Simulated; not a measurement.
**IrO2: O → Se**

Take IrO₂ in the rutile structure (space group P4_2/mnm, No. 136; a = 4.5293 Å, c = 3.1799 Å) as the base.

It is then changed as follows: full substitution O → Se, then cell and atoms are relaxed.

Method: PBE (PAW, scalar-relativistic without spin-orbit coupling), earlier PAW set. Settings: 8×8×12 k-points, 0.05 eV Fermi–Dirac smearing, for the changed cell.

| quantity | base | changed | shift |
|---|---|---|---|
| volume per atom | 10.87 Å³ | 21.21 Å³ | +10.34 Å³ |
| density | 11.41 g/cm³ | 9.14 g/cm³ | -2.279 g/cm³ |
| lattice parameter a | 4.529 Å | 5.685 Å | +1.156 Å |
| c/a ratio | 0.702 | 0.693 | -0.009 |
| space group | P4_2/mnm (No. 136) | P4_2/mnm (No. 136) | – |
| shortest interatomic distance | 1.976 Å | 2.479 Å | +0.503 Å |
| band gap | zero | zero | – |

Final structure:

```xyz
6
Lattice="5.6848 0.0000 0.0000 0.0000 5.6848 0.0000 0.0000 0.0000 3.9384" Properties=species:S:1:pos:R:3 pbc="T T T"
Ir     0.0000     0.0000     0.0000
Ir     2.8424     2.8424     1.9692
Se     1.7530     1.7530     0.0000
Se     4.5954     1.0894     1.9692
Se     1.0894     4.5954     1.9692
Se     3.9318     3.9318     0.0000
```

No phonon test of stability was made. As relaxed here, IrSe2 is a hypothetical phase, not in the database extracts checked. No Hubbard U is applied, and correlation can decide whether such a compound is a metal. The final runs are not spin-polarised. IrSe2 has a high density of states at the Fermi level and may be magnetic at this level.
